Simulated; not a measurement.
The parent structure is InN in the wurtzite structure (space group P6_3mc, No. 186; a = 3.581 Å, c = 5.788 Å).

Perturbation: a hydrostatic pressure of 30 GPa.

Levels (PAW, earlier PAW set): PBE (420 eV, scalar-relativistic without spin-orbit coupling); r2SCAN (500 eV, no SOC); HSE06 (420 eV, spin-orbit coupling left out); PBE+SOC (420 eV, noncollinear with spin-orbit coupling).

One geometry, relaxed with PBE, under each level:

The valence-band top lists the three highest levels at Γ (Kramers pairs under SOC), from the VBM.

| level | band gap | lowest conduction level above the VBM at special points | valence-band top at Γ | electron mass | pressure |
|---|---|---|---|---|---|
| PBE | 0.19 eV | Γ 0.19 eV; A 2.76 eV; L 3.75 eV; M 4.42 eV | 0.00, 0.00, -0.07 eV | – | 30.00 GPa |
| r2SCAN | 0.47 eV | Γ 0.47 eV; A 3.13 eV; L 4.17 eV; M 4.89 eV | – | 0.059 mₑ (at Γ) | 26.26 GPa |
| HSE06 | (withheld) | (withheld) | – | – | – |
| PBE+SOC | 0.19 eV | Γ 0.19 eV; A 2.75 eV; L 3.74 eV; M 4.42 eV | 0.00, -0.01, -0.08 eV | – | 29.88 GPa |

**Question.** Give the withheld HSE06 results.

**Answer.** 
- HSE06, band gap: 1.20 eV
- HSE06, lowest conduction level above the VBM at special points: Γ 1.20 eV; A 3.93 eV; L 4.89 eV

Single points use the geometry relaxed with PBE. Their cutoffs differ, which shifts pressures a little. Differences between runs with and without spin-orbit coupling are approximate. Load acts through the strain it causes; cell and atoms are relaxed under it. Effective masses come from finite differences of ±0.01 Å⁻¹. Stability against distortions was not tested. Tetrahedral semiconductors of this kind turn to denser phases somewhere between about 1 and 50 GPa; those were not computed, so compressed cells here can lie past the real transition. The runs without spin-orbit coupling are not spin-polarised. The zero or small gap of InN can change with the level of theory.
